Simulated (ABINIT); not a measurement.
# ABINIT run on KSr3 (Fm-3m, 4 atoms in the cell): self-consistent single point

Computed with LDA (PW92), norm-conserving pseudopotentials (PseudoDojo nc-sr-04 LDA standard) (plane waves; ABINIT 10.0.3).

Input as run:

```
# KSr3, PseudoDojo nc-sr-04 LDA standard
pp_dirpath "./"
pseudos "K.upf, Sr.upf"
acell 7.0310413254 7.0310413254 7.0310413254 Angstrom
rprim
        -0.0000000000    0.7071067812    0.7071067812
         0.7071067812   -0.0000000000    0.7071067812
         0.7071067812    0.7071067812   -0.0000000000
natom 4
ntypat 2
znucl 19 38
typat 1 2 2 2
xred
         0.0000000000    0.0000000000    0.0000000000
         0.2500000000    0.2500000000    0.2500000000
         0.7500000000    0.7500000000    0.7500000000
         0.5000000000    0.5000000000    0.5000000000
ecut 36
occopt 3
tsmear 0.05 eV
nband 27
kptopt 1
ngkpt 5 5 5
nshiftk 1
shiftk 0 0 0
nstep 80
tolvrs 1.0e-12
prtwf 0
prtden 0
```

The program printed (abridged):

```
 Symmetries : space group Fm -3 m (#225); Bravais cF (face-center cubic)

 -outvars: echo values of preprocessed input variables --------
            acell      1.3286742534E+01  1.3286742534E+01  1.3286742534E+01 Bohr
             ecut      3.60000000E+01 Hartree
              ixc       -1012
         kptrlatt        5    0    0      0    5    0      0    0    5
          kptrlen      6.64337127E+01
            natom           4
            nband          27
            ngfft          72      72      72
             nkpt          10
            nstep          80
             nsym          48
           ntypat           2
           occopt           3
            rprim     -0.0000000000E+00  7.0710678120E-01  7.0710678120E-01
                       7.0710678120E-01 -0.0000000000E+00  7.0710678120E-01
                       7.0710678120E-01  7.0710678120E-01 -0.0000000000E+00
          spgroup         225
           tolvrs      1.00000000E-12
           tsmear      1.83746627E-03 Hartree
            typat      1  2  2  2
             xred      0.0000000000E+00  0.0000000000E+00  0.0000000000E+00
                       2.5000000000E-01  2.5000000000E-01  2.5000000000E-01
                       7.5000000000E-01  7.5000000000E-01  7.5000000000E-01
                       5.0000000000E-01  5.0000000000E-01  5.0000000000E-01
            znucl       19.00000   38.00000

== DATASET  1 ==================================================================

 Real(R)+Recip(G) space primitive vectors, cartesian coordinates (Bohr,Bohr^-1):
 R(1)=  0.0000000  9.3951457  9.3951457  G(1)= -0.0532190  0.0532190  0.0532190
 R(2)=  9.3951457  0.0000000  9.3951457  G(2)=  0.0532190 -0.0532190  0.0532190
 R(3)=  9.3951457  9.3951457  0.0000000  G(3)=  0.0532190  0.0532190 -0.0532190
 Unit cell volume ucvol=  1.6585958E+03 bohr^3
 Angles (23,13,12)=  6.00000000E+01  6.00000000E+01  6.00000000E+01 degrees

 getcut: wavevector=  0.0000  0.0000  0.0000  ngfft=  72  72  72
         ecut(hartree)=     36.000   => boxcut(ratio)=   2.00631

12 -1012 2 -1 2170                            pspcod,pspxc,lmax,lloc,mmax
     nproj     2     2     2

12 -1012 2 -1 1812                            pspcod,pspxc,lmax,lloc,mmax
     nproj     2     2     2

   1.75030012E+03                                ecore*ucvol(ha*bohr**3)

_setup2: Arith. and geom. avg. npw (full set) are   17111.256   17111.236

--- !BeginCycle
solver: {iscf: 7, nstep: 80, nline: 4, wfoptalg: 0, }
tolerances: {tolvrs: 1.00E-12, }
...

     iter   Etot(hartree)      deltaE(h)  residm     vres2
 ETOT  1  -132.67080369992    -1.327E+02 4.036E-02 2.401E+00
 ETOT  2  -132.70880208174    -3.800E-02 4.059E-03 3.509E-01
 ETOT  3  -132.70882585008    -2.377E-05 7.345E-04 3.484E-02
 ETOT  4  -132.70882934322    -3.493E-06 4.235E-04 4.631E-03
 ETOT  5  -132.70882953193    -1.887E-07 1.578E-04 4.609E-04
 ETOT  6  -132.70882954858    -1.665E-08 4.180E-04 3.824E-05
 ETOT  7  -132.70882955028    -1.703E-09 2.411E-04 3.126E-06
 ETOT  8  -132.70882955045    -1.651E-10 4.963E-04 2.570E-08
 ETOT  9  -132.70882955046    -1.427E-11 1.811E-04 1.515E-09
 ETOT 10  -132.70882955045     8.868E-12 3.014E-04 9.414E-11
 ETOT 11  -132.70882955046    -1.350E-11 8.100E-05 2.413E-12
 ETOT 12  -132.70882955045     1.501E-11 1.252E-04 1.721E-13

 At SCF step   12       vres2   =  1.72E-13 < tolvrs=  1.00E-12 =>converged.

 Cartesian components of stress tensor (hartree/bohr^3)
  sigma(1 1)=  4.76196215E-05  sigma(3 2)=  0.00000000E+00
  sigma(2 2)=  4.76196215E-05  sigma(3 1)=  0.00000000E+00
  sigma(3 3)=  4.76196215E-05  sigma(2 1)=  0.00000000E+00

 ----iterations are completed or convergence reached----

 reduced coordinates (array xred) for    4 atoms
       0.000000000000      0.000000000000      0.000000000000
       0.250000000000      0.250000000000      0.250000000000
       0.750000000000      0.750000000000      0.750000000000
       0.500000000000      0.500000000000      0.500000000000
 cartesian forces (eV/Angstrom) at end:
    1     -0.00000000000000    -0.00000000000000    -0.00000000000000
    2     -0.00000000000000    -0.00000000000000    -0.00000000000000
    3     -0.00000000000000    -0.00000000000000    -0.00000000000000
    4     -0.00000000000000    -0.00000000000000    -0.00000000000000
 frms,max,avg= 0.0000000E+00 0.0000000E+00   0.000E+00  0.000E+00  0.000E+00 e/A
 length scales= 13.286742534007 13.286742534007 13.286742534007 bohr
              =  7.031041325400  7.031041325400  7.031041325400 angstroms
 Fermi (or HOMO) energy (hartree) =   0.10915   Average Vxc (hartree)=  -0.26190
 Eigenvalues (hartree) for nkpt=  10  k points:
 kpt#   1, nband= 27, wtk=  0.00800, kpt=  0.0000  0.0000  0.0000 (reduced coord)
  -1.24926   -1.24920   -1.24377   -1.03390   -0.58720   -0.58720   -0.58720   -0.58694
  -0.58694   -0.58694   -0.58154   -0.58154   -0.58154   -0.43474   -0.43474   -0.43474
  -0.01061    0.11798    0.11798    0.12547    0.12547    0.12547    0.13130    0.13130
   0.13130    0.19113    0.20302
      occupation numbers for kpt#   1
   2.00000    2.00000    2.00000    2.00000    2.00000    2.00000    2.00000    2.00000
   2.00000    2.00000    2.00000    2.00000    2.00000    2.00000    2.00000    2.00000
   2.00000    0.01625    0.01625    0.00028    0.00028    0.00028    0.00001    0.00001
   0.00001    0.00000    0.00000
 prteigrs : prtvol=0 or 1, do not print more k-points.

--- !EnergyTerms
comment             : Components of total free energy in Hartree
kinetic             :  3.72910854102182E+01
hartree             :  3.09029586619807E+01
xc                  : -3.08970797953357E+01
Ewald energy        : -7.37189810206759E+01
psp_core            :  1.05529033894953E+00
local_psp           : -1.17250536105942E+02
non_local_psp       :  1.99093896069559E+01
internal            : -1.32707872903850E+02
'-kT*entropy'       : -9.56646599942746E-04
total_energy        : -1.32708829550450E+02
total_energy_eV     : -3.61119090250860E+03
band_energy         : -2.22275588961115E+01
...

-Cartesian components of stress tensor (GPa)         [Pressure= -1.4010E+00 GPa]
- sigma(1 1)=  1.40101740E+00  sigma(3 2)=  0.00000000E+00
- sigma(2 2)=  1.40101740E+00  sigma(3 1)=  0.00000000E+00
- sigma(3 3)=  1.40101740E+00  sigma(2 1)=  0.00000000E+00

 Calculation completed.
```

The run converged in 12 iterations.

The starting cell comes from a database of computed structures (which also holds hypothetical and non-ambient phases and stackings), without a prior relaxation at this level. Its lattice was rescaled by a random factor within 2.5 % of one.

Cost on one core of a shared machine: roughly 2 min.
